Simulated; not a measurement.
C interstitial started as a split pair with C in diamond (the name describes the start): one set of geometries, relaxed with PBE, evaluated (PAW, plane waves to 420 eV, 500 eV under r2SCAN) with PBE, r2SCAN.

Set-up: 216-site cell; 2×2×2 shifted k-points; start: split with C along <100>; charged states image-corrected; finite-size errors of tenths of an eV.

```json
[
 {"quantity": "host gap (eV)", "PBE": "4.13", "r2SCAN": "4.34"},
 {"quantity": "ε(+1/0) above the VBM (eV)", "PBE": "0.77", "r2SCAN": "0.59"},
 {"quantity": "ε(0/−1) above the VBM (eV)", "PBE": "3.28", "r2SCAN": "3.71"},
 {"quantity": "largest moment on one atom at charge +1 (μB)", "PBE": "0.13", "r2SCAN": "0.14"},
 {"quantity": "neutral formation energy against graphite (eV)", "PBE": "11.31", "r2SCAN": "11.20"},
 {"quantity": "largest moment on one atom at charge 0 (μB)", "PBE": "0.25", "r2SCAN": "0.27"},
 {"quantity": "largest moment on one atom at charge −1 (μB)", "PBE": "0.12", "r2SCAN": "0.22"}
]
```

PBE narrows the gap by 0.21 eV against r2SCAN, the highest level run, and moves the two levels in opposite directions: ε(+1/0) lies higher above the valence-band maximum (0.77 against 0.59 eV) and ε(0/−1) lower (3.28 against 3.71 eV).

The program is a quantum-chemistry and plane-wave code.
